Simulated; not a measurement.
Consider GaSe in the beta-GaS type structure (space group P6_3/mmc, No. 194; a = 3.705 Å, c = 15.508 Å; layered, stacked along the Cartesian z axis).

It is then changed as follows: a free-standing slab of 2 layers (8 atoms, 4 a layer) is cut normal to the stacking axis, with 15 Å of vacuum and the in-plane cell relaxed.

Levels (PAW): PBEsol-D3(BJ) (420 eV, no SOC); r2SCAN (500 eV, no spin-orbit coupling); HSE06 (420 eV, no spin-orbit coupling).

At the geometry relaxed with PBEsol-D3(BJ), these levels gave the following band gaps, in shuffled order: (a) 2.06 eV, (b) 2.47 eV, (c) 1.64 eV.

Task: Match each gap to its level.

Result: (a) r2SCAN; (b) HSE06; (c) PBEsol-D3(BJ).

Single points use the geometry relaxed with PBEsol-D3(BJ). HSE06 gaps are upper bounds (no full band path). Stability against distortions was not tested.
